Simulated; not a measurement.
Worked example: self-consistent single point of TiAl (P4mm, 2 atoms in the cell) in the unnamed code.

Level of theory: PBE (plane waves, PAW; the unnamed code).

```
TiAl
1.0
    2.84415     0.00000     0.00000
    0.00000     2.84415     0.00000
    0.00000     0.00000     4.09035
Ti Al
1 1
Direct
  0.00000   0.00000   0.01222
  0.50000   0.50000   0.50000
```

Reference input (self-consistent single point, DFT, PBE, plane waves, default PAW files): basis.ecutwfc = 420 eV; kpoints.mp_grid.grid = 12 12 8; hamiltonian.xc = pbe; hamiltonian.pseudopotentials = {kind: paw} (the program's default PAW files); scf.occupations.method = gaussian; scf.occupations.width = 0.1 eV. This run's input differs from it in these lines:

Unnamed-code input:
```diff
@@ -9,3 +9,3 @@
 basis:
-  ecutwfc: 420.0 eV
+  ecutwfc: 380.0 eV
 kpoints:
```

The program printed (abridged):

```
SCF iter   1: F=—  HF=-3037.972721 eV  |F-HF|=—  |Δ(HF+E_count)|=         —  Δρ=2.93e-3  dr2=1.77e-3  ethr=1.77e-3  ⟨swp⟩=4.9  Hψ=8450  notcnv=0
all-band conjugate gradients solve this SCF's bands
preconditioner: auto → none
SCF iter   2: F=—  HF=-3037.972489 eV  |F-HF|=—  |Δ(HF+E_count)|=   2.31e-4  Δρ=1.64e-3  dr2=7.31e-4  ethr=1.18e-5  ⟨swp⟩=1.3  Hψ=2873  notcnv=0
SCF iter   3: F=—  HF=-3037.972470 eV  |F-HF|=—  |Δ(HF+E_count)|=   1.92e-5  Δρ=1.57e-4  dr2=1.27e-5  ethr=4.87e-6  ⟨swp⟩=2.0  Hψ=2023  notcnv=0
SCF iter   4: F=—  HF=-3037.972535 eV  |F-HF|=—  |Δ(HF+E_count)|=   6.45e-5  Δρ=9.38e-5  dr2=8.33e-6  ethr=8.46e-8  ⟨swp⟩=2.1  Hψ=2411  notcnv=0
SCF iter   5: F=—  HF=-3037.972533 eV  |F-HF|=—  |Δ(HF+E_count)|=   2.10e-6  Δρ=3.51e-5  dr2=1.02e-6  ethr=5.56e-8  ⟨swp⟩=1.8  Hψ=1886  notcnv=0
SCF iter   6: F=-3037.972532 eV  HF=-3037.972532 eV  |F-HF|=4.29e-8  |Δ(HF+E_count)|=   2.48e-7  Δρ=8.13e-6  dr2=5.62e-8  ethr=6.67e-10  ⟨swp⟩=3.2  Hψ=6006  notcnv=0
SCF 1 converged in 6 iterations: F = -3037.972532 eV  dr2 = 5.62e-8
Free energy (F): -3037.972532 eV
Internal energy: -3037.964480 eV  (E = F + TS)
E sigma→0 (E₀):  -3037.968506 eV
Entropy (-TS):   -0.008052 eV (-4.026 meV/atom)
Fermi energy:    10.711563 eV
--- Forces (eV/Å), atoms counted from 1 ---
  atom   1  Ti    -0.00000000     0.00000000    -0.27257994
  atom   2  Al    -0.00000000     0.00000000     0.27269543
--- Stress (GPa, compression-positive) ---
       -1.974981       0.000000      -0.000000
        0.000000      -1.974981       0.000000
       -0.000000       0.000000      -1.953268
  P = ⅓ Tr σ = -1.9677 GPa (-19.677 kbar)
  The stress holds the Pulay correction. Without it, at fixed plane waves, as pw.x and ABINIT print it: P = -2.1991 GPa
```

The run converged in 6 iterations. Against the reference run the free energy rises by 1.7 meV/atom, the pressure stays at -1.97 GPa and the largest force stays at 0.273 eV/Å.

The starting cell has typed, rounded lattice constants, without a prior relaxation at this level. Its lattice was rescaled by up to half a per cent. One atom was moved a little off its site on purpose. Spin polarisation is off. The unnamed code's pressure includes its estimate of the finite-basis (Pulay) stress. The cutoff lies below the one recommended for these files.
